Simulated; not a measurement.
Consider LiF in the rock salt structure (space group Fm-3m, No. 225; a = 4.068 Å). Axes: x, y, z lie along the cube axes.

(Cell as relaxed with PBE.)

Levels (PAW): PBE (420 eV, without spin-orbit coupling); r2SCAN (500 eV, scalar-relativistic without spin-orbit coupling).

Each level relaxes its own structure.

```csv
base,PBE,r2SCAN
volume per atom,8.41 Å³,7.94 Å³
lattice parameter a,406.8 pm,399.0 pm
band gap,8.83 eV,10.33 eV
```

One thing is altered: biaxial strain +2.21 %, plane normal [001], relaxed out of plane (Cartesian); in-plane vectors clamped, the third vector and the atoms free.

```tsv
quantity	PBE	r2SCAN
gap character	direct at Γ	___
out-of-plane strain	-1.75 %	___
pressure (mean of the normal stresses, compression positive)	-1.47 GPa	___
band gap	8.58 eV	___
```

Problem. Given the PBE results, estimate those of r2SCAN.

Solution. 
- gap character, r2SCAN: direct at Γ
- out-of-plane strain, r2SCAN: -1.41 %
- pressure (mean of the normal stresses, compression positive), r2SCAN: -1.96 GPa
- band gap, r2SCAN: 10.01 eV

PBE's out-of-plane strain lies 0.346 % below r2SCAN's; PBE's pressure lies 0.497 GPa above r2SCAN's; PBE's band gap lies 1.436 eV below r2SCAN's; the two agree on the gap character. Neither level is exact; r2SCAN is the comparison here, not a measurement.

No phonon test of stability was made. k-point labels follow each cell's own Brillouin zone.
